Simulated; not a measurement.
Consider a periodic stack without vacuum, rock-salt TiC (1 1 0) on tetragonal ZrO2 (1 0 0), 1 Al on Ti sites at each interface (film strained to the substrate, started from cuts of the bulks and a machine-learned relaxation; slabs Zr16O32 and C18Ti16Al2, which can lie off the formulas): substrate slab Zr16O32, film C18Ti16Al2, surface cells [[0, -1], [2, 0]] and [[1, -1], [1, 2]], film strained by -3.5 and -0.5 %, outermost planes OZr/OZr and CTi/CTi as cut, which need not be the usual terminations and can put a slab off its formula. Its structure late in the PBE relaxation:

```xyz
84
Lattice="5.2823 -0.0007 0.0854 -0.0006 7.2414 0.1132 -1.7820 2.8215 25.7579" Properties=species:S:1:pos:R:3 pbc="T T T"
Zr     3.2936     1.9197     0.7743
Zr     2.2486     5.1418     0.7052
Zr     0.6275     7.3065     2.9601
Zr     0.1098     3.5847     2.6455
O      3.7806     6.2304     0.0654
O      3.9689     3.8161     1.2397
O      1.9116     7.4979     1.3907
O      1.3297     3.0919     0.7404
O      4.5548     1.4766     2.2369
O      4.5288     5.7142     3.0917
O      1.4416     2.0747     3.4378
O      1.6840     5.0674     2.7156
Zr     2.7675     1.9456     4.9500
Zr     3.1856     5.4636     4.5777
Zr     0.0977     7.3538     6.5335
Zr     0.4476     3.8916     6.8739
O      4.2238     7.6437     4.9445
O      4.0524     3.4168     4.2393
O      1.6519     6.9746     4.7745
O      1.8569     3.9675     5.4601
O      4.2982     2.2936     6.7943
O      4.4615     5.3577     6.1910
O      1.6398     1.6020     6.6949
O      1.3242     5.8685     7.4603
Zr     3.0548     2.0428     8.4329
Zr     2.7376     5.7655     8.8866
Zr     0.3345     7.7162    10.7312
Zr     0.0274     3.9076    10.4234
O      4.0186     7.2588     8.1650
O      4.1400     4.1810     8.7759
O      1.8392     7.7598     9.4516
O      1.5187     3.5075     8.6549
O      4.4077     1.9413    10.0013
O      4.2375     6.0889    10.7440
O      1.2437     2.4239    11.3285
O      1.6071     5.3628    10.6218
Zr     2.5142     2.4984    12.9316
Zr     2.9069     5.8411    12.3823
Zr    -0.0900     7.5268    14.1170
Zr     0.0614     4.0610    14.5931
O      3.7200     7.9893    12.7902
O      3.9238     3.8060    12.0722
O      1.1820     7.1602    12.5735
O      1.7229     4.4518    13.3752
O     -1.5979     2.8457    14.9115
O     -1.0349     5.6745    13.8709
O      0.8730     2.1200    14.1435
O      1.1543     6.6445    15.4698
C      2.0171     8.9670    17.0861
C      0.3446     4.1833    16.7171
C      3.8732     6.6523    16.8972
C     -0.5861     8.9950    18.4153
C      2.9217     4.1936    18.3293
C      1.1878     6.5482    18.4073
C      3.7986     6.5379    20.0089
C      2.0397     8.9765    20.0175
C      0.2545     4.1433    19.8903
C      1.1262     6.5206    21.4907
C     -0.6247     8.9539    21.5136
C      2.8747     4.1108    21.5044
C      0.1688     4.1141    23.0632
C     -1.5436     6.4903    23.0385
C      2.0321     8.8952    23.0565
C      2.7754     4.1409    24.6961
C      1.0834     6.5263    24.5263
C     -0.6565     8.8479    24.6238
Ti     2.9739     7.8123    18.4665
Ti     1.1699     2.9620    18.3125
Ti    -0.6218     5.3395    18.3077
Al     3.7267     2.8840    16.8849
Ti     2.0518     5.4871    16.8772
Ti     0.4022     7.7677    17.0398
Ti    -0.6499     5.3192    21.4456
Ti     2.8930     7.7344    21.5239
Ti     1.1320     2.9207    21.4316
Ti     0.2719     7.7603    19.9950
Ti     3.7939     2.9416    19.9467
Ti     2.0291     5.3338    19.9516
Al     1.1308     2.7662    24.3358
Ti    -0.7749     5.3008    24.5154
Ti     2.8241     7.8031    24.5678
Ti     1.9391     5.3172    23.1159
Ti     0.2123     7.7065    23.0602
Ti    -1.5230     2.9065    22.9707
```

The cuts were relaxed first with a machine-learned potential and then for 17 steps with PBE, which gave the structure above; it is almost relaxed and barely moves in the last steps. The result is one local minimum, with the in-plane cell held and forces under 0.04 eV/Å; the ZrO2 slab has left its tetragonal form here (Zr atoms in its middle have about seven O neighbours, as in monoclinic ZrO2, not eight), and the film can also end far from its bulk form.

All values below come from PBE (plane waves to 420 eV, PAW). No spin–orbit coupling; the runs are not spin-polarised; PBE gaps are too small against experiment. Its k-point mesh 5×4×1, Fermi–Dirac width 0.05 eV.

Q: Read the geometry of the relaxed interface off the nearly relaxed structure above: its area, period, the heights between the slabs and the contacts of Ti–Zr, C–Zr, O–Ti and Al–Zr.

A: The interface area comes out as 38.3 Å² and the period is 25.73 Å. The heights between the nearest atoms of the two slabs at the two interfaces comes out as 1.30 and 1.06 Å. The Ti–Zr contacts across the interfaces within 1.22 times the sum of covalent radii is 13, mean 3.54 Å, the C–Zr contacts across the interfaces within 1.22 times the sum of covalent radii is 5, mean 2.40 Å and the O–Ti contacts across the interfaces within 1.22 times the sum of covalent radii is 4, mean 2.04 Å. The Al–Zr contacts across the interfaces within 1.22 times the sum of covalent radii comes out as 3, mean 2.97 Å.
